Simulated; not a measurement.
The reference is KF in the rock salt structure (space group Fm-3m, No. 225).

```
KF
1.0
    0.00000     2.71037     2.71037
    2.71037     0.00000     2.71037
    2.71037     2.71037     0.00000
K F
1 1
Cartesian
  0.00000   0.00000   0.00000
  2.71037   2.71037   2.71037
```

Cartesian axes are those of the cell as printed.

Level of theory: PBE (PAW; 420 eV plane waves; spin-orbit coupling left out).

For the base:

The band gap is 5.96 eV and the shortest interatomic distance comes out as 5.122 bohr.

One thing is altered: compressive biaxial strain of 2.08 % in the plane normal to [111], as in epitaxy on a mismatched substrate; the out-of-plane cell vector and the atoms relax.

Predict the new band gap and shortest interatomic distance.

The band gap rises by 0.11 eV, from 5.96 eV to 6.07 eV; the shortest interatomic distance drops by 0.041 bohr, from 5.122 bohr to 5.081 bohr.

No phonon test of stability was made.
